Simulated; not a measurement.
Relaxed 72-atom cells of (Al,Ga)N in the wurtzite type, of low symmetry and near-random order, with the end members in the same type and cell. Here −b is the interaction parameter Ω of a regular solution. Left out are ordered and sheared cells and those that changed their type; one cell stands for each fraction.

Method: PBE (plane waves to 420 eV, PAW). Spin–orbit coupling is left out; PBE gaps are too small against experiment.

```
cell         fraction of Ga  mixing enthalpy (meV a mixed site)
-----------  --------------  ----------------------------------
AlN                       0                                   0
Al7Ga2N9             0.2222                                   7
Al13Ga5N18           0.2778                            withheld
Al23Ga13N36          0.3611                                  10
Al11Ga7N18           0.3889                                  11
GaN                       1                                   0
```

Problem. Fit y = y0 + (y1 − y0) x − b x (1 − x), with y0 and y1 the end rows to the rows shown by least squares, with x the second column and y the third, and predict the withheld row.

Solution. The fit gives b = -44, with a root-mean-square miss of 0.4 on the rows shown. At x = 0.2778 it predicts 9; the run gives 10, a miss of -1.
